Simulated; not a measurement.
The structure below was relaxed with PBE (plane waves to 420 eV, PAW, no SOC), earlier PAW set.

Space group P6₃/mmc (No. 194); a = b = 6.0790 Å, c = 4.7230 Å, α = β = 90.00°, γ = 120.00°

```json
[
 {"atom": "Ti", "site": "6h", "symmetry": "mm2", "x": "0.3214", "y": "0.1607", "z": "0.2500"},
 {"atom": "Sc", "site": "2c", "symmetry": "-6m2", "x": "0.3333", "y": "0.6667", "z": "0.2500"}
]
```

Problem. Write out a cell with all atoms.

Solution. 
```cif
data_Sc2Ti6
_chemical_formula_sum 'Ti6 Sc2'
_space_group_name_H-M_alt 'P 1'
_space_group_IT_number 1
_cell_length_a 6.07900
_cell_length_b 6.07900
_cell_length_c 4.72297
_cell_angle_alpha 90.000
_cell_angle_beta 90.000
_cell_angle_gamma 120.000
loop_
_space_group_symop_operation_xyz
  'x, y, z'
loop_
_atom_site_label
_atom_site_type_symbol
_atom_site_fract_x
_atom_site_fract_y
_atom_site_fract_z
_atom_site_occupancy
Ti1 Ti 0.83930 0.67861 0.25000 1
Ti2 Ti 0.16070 0.83930 0.75000 1
Ti3 Ti 0.32139 0.16070 0.25000 1
Ti4 Ti 0.16070 0.32139 0.75000 1
Ti5 Ti 0.83930 0.16070 0.25000 1
Ti6 Ti 0.67861 0.83930 0.75000 1
Sc1 Sc 0.33333 0.66667 0.25000 1
Sc2 Sc 0.66667 0.33333 0.75000 1
```
This is the conventional cell.

Whether these cells are dynamically stable was not tested. All final runs are without spin polarisation. The cell was made from Ti3Al by this change: Al → Sc; the result is a hypothetical phase, not in the database extracts checked.

The program is a code for electronic structure.
